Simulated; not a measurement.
**Response to strain in YN**

The reference is YN in the rock salt structure (space group Fm-3m, No. 225; a = 4.856 Å). Axes: x, y, z lie along the cube axes.

Strains are applied to the cell and any free atomic positions relax; under biaxial strain the out-of-plane vector relaxes too.

Levels (PAW): PBEsol (420 eV, no SOC); r2SCAN (500 eV, without spin-orbit coupling).

Band gaps by level, all at the geometries relaxed with PBEsol:

```csv
case,PBEsol,r2SCAN
base,0.08 eV,0.54 eV
"biaxial strain −3.07 %, plane normal [001], relaxed out of plane",zero,0.33 eV
"biaxial strain −1.87 %, plane normal [001], relaxed out of plane",zero,0.42 eV
"biaxial strain −0.18 %, plane normal [001], relaxed out of plane",0.07 eV,0.53 eV
"strain tensor (xx, yy, zz, yz, xz, xy) = (−0.54, −1.53, −1.18, +0.25, +1.31, −1.12) %",zero,0.38 eV
tensor shear ε_xy = −1.65 %,zero,0.45 eV
```

Single points use the geometry relaxed with PBEsol. The mesh was chosen for an insulator and is coarse for the four cases that are gapless with PBEsol. No phonon test of stability was made. All final runs are without spin polarisation. The zero or small gap of YN can change with the level of theory.
